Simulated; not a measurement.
Here is the system:

```xyz
2
Lattice="0.0000 2.4046 2.3325 2.4046 0.0000 2.3325 2.4046 2.4046 0.0000" Properties=species:S:1:pos:R:3 pbc="T T T"
B      0.0000     0.0000     0.0000
As     1.2023     1.2023     1.1662
```

No spin polarisation.

All numbers come from PBE, PAW, 420 eV (without spin-orbit coupling). k-mesh 12×12×12 (Γ-centred); smearing 0.05 eV (Fermi–Dirac).

Task: What pressure (mean of the normal stresses, compression positive) does the calculation give?

Result: 42.6 kbar.

Task: Estimate the valence-band top at Γ (three highest levels, from the VBM).

Result: 0.00, -0.29, -0.29 eV.

Task: What is the computed band gap?

Result: 0.72 eV.

The cells carry an imposed strain or load. No phonon test of stability was made. The cell was made from BAs in the zinc blende structure (space group F-43m, No. 216) by this change: uniaxial strain ε_zz = −3.00 %.
